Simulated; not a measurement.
Functionals compared on H on the 1x1 (0001) surface of WC-type WN (cut with top plane W), one in a 2x2 cell, started at the site 'bridge W-W (span 2.9 Å)', in the program (plane waves, PAW). The structure was relaxed with PBE; the other rows are single points on it, each with its references at the same level. Cutoff 420 eV.

Slab: 29 atoms, 8.6 Å thick at the start under the adsorbate (thin: gaps and levels are the slab's own); k 6x6x1, smearing 0.1 eV, dipole-corrected; 12 atoms held, the rest relaxed; held to the start's symmetry, so lower structures may exist; no spin, no spin-orbit, no U, no dispersion correction. At the end it is bonded to 3 W. In PBE it is, or lies within 0.03 eV of, the lowest of the starts that converged. These notes are the PBE run's. Adsorption energies are against ½ H2(g). A negative adsorption energy means that the adsorbate is more stable on the surface than in its reference.

| functional | adsorption energy (eV) | work function of the top face (eV) | change of the work function (eV) | rough cost of the single point |
|---|---|---|---|---|
| PBE | -0.94 | 5.04 | -0.13 | – |
| RPBE | -0.79 | 4.91 | -0.12 | about 3 core-minutes (a rough figure) |

The program is a quantum-chemistry and plane-wave code.
